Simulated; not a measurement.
Rock-salt BN (model structure): band gap by level of theory

No measured value is used here.

| level (code) | value (eV) | cell (Å³/atom) |
|---|---|---|
| LDA | 1.60 | 5.17 |
| PBE | 1.15 | 5.37 |
| PBE-D3(BJ) | 1.29 | 5.28 |
| PBE-D4 | 1.28 | 5.28 |
| rVV10 | 1.01 | 5.49 |
| r²SCAN | 1.37 | 5.32 |
| HSE06 | 2.36 | 5.21 |

Computed values are for a static lattice.  LDA, PBE, PBE-D3(BJ), PBE-D4, rVV10, r²SCAN, HSE06: the gap is read on the k mesh or supercell of the run alone and can be too large. HSE06: hybrids on metals are sensitive to the k mesh and can open a false gap. Each level is taken at its own relaxed cell. K meshes differ between the levels. The program's density-functional and Hartree–Fock values are scalar-relativistic unless marked +SOC, with PAW data made under PBE.

A model structure was made by putting elements into a prototype or built by hand; it is no filed structure, need not be a known phase, and can be a saddle point held by its symmetry.

The program is a first-principles code.
